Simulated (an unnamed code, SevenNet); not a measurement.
## How the c axis length of AlB2-type YSi2 moves with the method

No measured value is used here.

```csv
level (code),value (Å)
SevenNet-0,3.954
LDA (unnamed code),3.866
PBE (unnamed code),[?]
PBEsol (unnamed code),3.896
PBE-D3(BJ) (unnamed code),[?]
PBE-D4 (unnamed code),3.894
r²SCAN-D4 (unnamed code),3.976
```

**Question.** Fill in the missing entries.

**Answer.** 
- PBE (unnamed code), value (Å): 3.958
- PBE-D3(BJ) (unnamed code), value (Å): 3.886

The crystal itself was run without spin with LDA, PBE, PBEsol, PBE-D3(BJ), PBE-D4, r²SCAN-D4; a magnetic state was not tried in these runs. SevenNet-0, LDA, PBE, PBEsol, PBE-D3(BJ), PBE-D4, r²SCAN-D4: the relaxation could not lower the start's symmetry, so the cell can be a saddle point above a distorted one. Cutoffs and k meshes differ between the levels. The unnamed code's density-functional and Hartree–Fock values are scalar-relativistic unless marked +SOC, with PAW data made under PBE.

Machine-learned potentials (SevenNet-0) are trained on DFT data: a solid inside that data is no test of them.
